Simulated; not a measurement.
Input:

End structure of a constructed model of the (111)B surface of zinc-blende InP (in the relaxation 3 In–P bonds formed), P-terminated, 2x2 In adatom at T4 (bottom of the slab: 3 H on 4 bottom sites):

```
CELL_PARAMETERS angstrom
      8.42871     0.00000     0.00000
     -4.21436     7.29948     0.00000
      0.00000     0.00000    31.50000
ATOMIC_POSITIONS crystal
  In 0.32885 0.17115 0.31429
  In 0.84213 0.17131 0.31424
  In 0.32869 0.65787 0.31424
  In 0.83270 0.66730 0.33483
  P  0.16668 0.33332 0.34597
  P  0.66157 0.32372 0.34488
  P  0.17628 0.83843 0.34488
  P  0.66126 0.83874 0.34455
  In 0.16667 0.33333 0.42713
  In 0.66667 0.33333 0.42713
  In 0.16667 0.83333 0.42713
  In 0.66667 0.83333 0.42713
  P  0.00000 0.00000 0.45444
  P  0.50000 0.00000 0.45444
  P  0.00000 0.50000 0.45444
  P  0.50000 0.50000 0.45444
  In 0.98373 0.99160 0.53629
  In 0.50783 0.99217 0.53638
  In 0.99977 0.50023 0.53773
  In 0.50840 0.51627 0.53629
  P  0.33315 0.16685 0.54882
  P  0.83410 0.16821 0.56774
  P  0.33179 0.66590 0.56774
  P  0.83406 0.66594 0.56795
  In 0.33302 0.16698 0.62638
  In 0.82218 0.14484 0.65260
  In 0.35516 0.67782 0.65260
  In 0.82213 0.67787 0.65274
  P  0.17807 0.32193 0.67055
  P  0.64330 0.32193 0.67049
  P  0.17807 0.85670 0.67049
  P  0.66639 0.83361 0.68866
  H  0.33275 0.16725 0.25912
  H  0.83583 0.17026 0.25906
  H  0.32974 0.66417 0.25906
  In 0.33328 0.16672 0.71757
```

Model: 36-atom slab, 15.1 Å thick at the start with caps and adatoms, 3x3x1 mesh, Fermi-Dirac 0.025 eV, dipole correction, single point; on the structure that PBE left under its start's symmetry; no spin, no spin-orbit, no U. In PBE it lies 0.06 eV a 1x1 cell over the lowest computed structure of the same composition (2x2 In adatom at H3).

Task: Predict the highest filled level below the top vacuum level from r2SCAN, at the PBE geometry.

Result: 4.89 eV

Task: Give the gap of the slab on its k-mesh at the level r2SCAN, at the PBE geometry.

Result: 0.41 eV
